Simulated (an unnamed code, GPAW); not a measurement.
An unnamed-code input for a self-consistent single point of a sheet of CdI2 (3 atoms in the cell) (DFT, PBEsol, plane waves, default PAW files made with PBE):

Unnamed-code input:
```yaml
crystal:
  lattice:
    - [4.240000, 0.000000, 0.000000]
    - [-2.120000, 3.671948, 0.000000]
    - [0.000000, 0.000000, 17.447356]
  atoms:
    - { symbol: Cd, position: [0.000298, -0.010733, 0.502557] }
    - { symbol: I, position: [0.333224, 0.667149, 0.592243] }
    - { symbol: I, position: [0.666478, 0.343584, 0.405200] }
basis:
  ecutwfc: 30.9 Ry
kpoints:
  mp_grid: { grid: [6, 6, 1] }
hamiltonian:
  xc: pbesol
  pseudopotentials: { kind: paw }
scf:
  occupations: { method: fermi_dirac, width: 0.0073 Ry }
output:
  forces: true
  eigenvalues: true
  stress: true
```

Q: Give the GPAW input for the same structure, mesh, smearing and functional.

A: This is the input that was run; spellings and numerical settings could be chosen otherwise.

```python
from ase import Atoms
from ase.units import GPa
from gpaw import GPAW, PW, FermiDirac

atoms = Atoms(['Cd', 'I', 'I'],
              cell=[[4.240000, 0.000000, 0.000000],
                    [-2.120000, 3.671948, 0.000000],
                    [0.000000, 0.000000, 17.447356]],
              positions=[[0.024017, -0.039411, 8.768291],
                         [-0.001486, 2.449736, 10.333074],
                         [2.097469, 1.261623, 7.069669]],
              pbc=True)

calc = GPAW(mode=PW(600),
            xc='PBEsol',
            kpts={'size': (6, 6, 1), 'gamma': True},
            occupations=FermiDirac(0.1),
            nbands=-6,
            convergence={'bands': -4},
            symmetry={'symmorphic': False, 'tolerance': 0.0005},
            maxiter=100)

atoms.calc = calc

energy = atoms.get_potential_energy()
print('Energy (eV):', round(energy, 6))
forces = atoms.get_forces()
print('Forces (eV/Ang):')
print(forces.round(5))
stress = atoms.get_stress()
print('Stress (GPa, Voigt):', (stress / GPa).round(4))
```

Basis, cutoffs, solver keys and any potentials are the target program's own. This input uses DFT PBEsol, plane waves, GPAW PAW datasets PBEsol (made by gpaw-setup). The width in Ry is rounded to four decimals.

The starting cell was generated: these elements placed on a structure prototype, without a prior relaxation; it need not be a known phase or ordering of this composition. Its atoms were displaced at random.
